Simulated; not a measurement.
WS2 on BP-ML (WS2 trigonal-prismatic (1H); BP-ML is planar boron phosphide; the planes next to the gap being B/P below and S above; facing S atop P, held by symmetry; BP-ML a predicted or substrate-bound sheet, here free; layers strained to one cell; relaxed without a dispersion term, which leaves the layers too far apart), space group P3m1.

```yaml
crystal:
  lattice:
    - [3.20577, 0.00000, 0.00000]
    - [-1.60289, 2.77628, 0.00000]
    - [0.00000, 0.00000, 24.49000]
  atoms:
    - { symbol: B, position: [0.33333, 0.66667, 0.33829] }
    - { symbol: P, position: [0.66667, 0.33333, 0.33834] }
    - { symbol: S, position: [0.66667, 0.33333, 0.52395] }
    - { symbol: W, position: [0.33333, 0.66667, 0.58785] }
    - { symbol: S, position: [0.66667, 0.33333, 0.65175] }
```

These are PBE (plane waves to 420 eV, PAW) values and carry that method's errors. No spin–orbit coupling; with elements this heavy it can move edges by tenths of an eV. Its k-point mesh 12×12×1, Fermi–Dirac width 0.01 eV. A dipole correction is on.

### Question
List the levels next to the gap at Γ of this cell's own (folded) zone, from the top of the valence band (the table ends after a fixed count of bands, which can cut a degenerate set).

### Answer
```
band  E − E_v (eV)
----  ------------
v4          -2.262
v3          -1.658
v2          -1.658
v1          -0.569
c1           2.229
c2           2.229
c3           2.398
c4           2.398
```
